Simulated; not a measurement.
## TMI on Si(100)-2x1:H with two NH2

Surface: Si(100) 2x1 dimer surface, one row of 4 dimers, 5 layers, bottom layer H-capped and fixed, every top atom capped by H; cell 7.7 x 15.3 Å; two neighbouring H replaced by NH2; about 5 Å thick over the host's atoms, 24 atoms held; the lower dihydride is canted and the layers over it are shifted sideways by a few tenths of an Å, alike in all states. Calculation: PBE-D3(BJ) (plane waves to 420 eV, PAW). k mesh 2 x 1 x 1. The slab states were run without spin polarisation. No spin-orbit coupling. A thicker slab, a larger cell or a denser mesh can move such energies by a tenth of an eV or more. Electronic energies at 0 K: ends relaxed, saddle points by climbing-image NEB or a search from the band's top, no zero-point energy. The saddle order is not shown. The ends were relaxed from one prepared geometry each.

| step | adsorption (eV) | barrier (eV) | reaction energy (eV) | product desorption (eV) | outcome |
|---|---|---|---|---|---|
| TMI exchanges a ligand with a surface N-H group and alkane forms | -0.84 | 1.12 | -0.21 | 0.14 | single barrier |
| NH3 attacks the fragment of TMI (twice exchanged) and alkane forms, starting from the surface left by an earlier step (the surface fragment of TMI exchanges a second ligand with a neighbouring N-H group), after CH4 has left | - | - | 0.59 | - | the path holds the step and a further gradual relaxation: its top lies 1.93 eV over the relaxed start, the energy is near +0.12 eV before the rise and +0.67 eV after the fall, and the fully relaxed end lies at +0.59 eV |

Negative energies mean that energy is released. Adsorption energies are against the free molecule and the surface state that the step starts from.

Here TMI is trimethylindium.
